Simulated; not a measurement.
**PBE against r2SCAN: SiC, biaxial strain −0.54 %, plane normal [001], relaxed out of plane**

Base system: SiC in the zinc blende structure (space group F-43m, No. 216; a = 4.3797 Å). Axes: x, y, z lie along the cube axes.

(Cell as relaxed with PBE.)

Levels (PAW, earlier PAW set): PBE (420 eV, no spin-orbit coupling); r2SCAN (500 eV, scalar-relativistic without spin-orbit coupling).

Each level relaxes its own structure.

```
base                      PBE    r2SCAN
-------------------  --------  --------
volume per atom      10.50 Å³  10.34 Å³
lattice parameter a   4.380 Å   4.357 Å
band gap              1.37 eV   1.71 eV
```

The change: biaxial strain −0.54 %, plane normal [001], relaxed out of plane (Cartesian); in-plane vectors clamped, the third vector and the atoms free.

| quantity | PBE | r2SCAN |
|---|---|---|
| smallest direct gap | 4.53 eV | ___ |
| energy relative to the base (free energy F) | +0.8 meV/atom | ___ |
| shift of the gap caused by the change | -0.05 eV | ___ |
| band gap | 1.32 eV | ___ |
| electron mass | 0.66 mₑ along k, 0.23 mₑ across (at X) | ___ |

Q: Given the PBE results, estimate those of r2SCAN.

A: 
- smallest direct gap, r2SCAN: 5.05 eV
- energy relative to the base (free energy F), r2SCAN: +0.9 meV/atom
- shift of the gap caused by the change, r2SCAN: -0.05 eV
- band gap, r2SCAN: 1.66 eV
- electron mass, r2SCAN: 0.63 mₑ along k, 0.23 mₑ across (at X)

PBE's smallest direct gap lies 0.52 eV below r2SCAN's; PBE's band gap lies 0.34 eV below r2SCAN's; the two agree on the shift of the gap caused by the change. Neither level is exact; r2SCAN is the comparison here, not a measurement.

Effective masses come from finite differences of ±0.01 Å⁻¹. Along k means along the line from Γ to the band edge. No phonon test of stability was made.
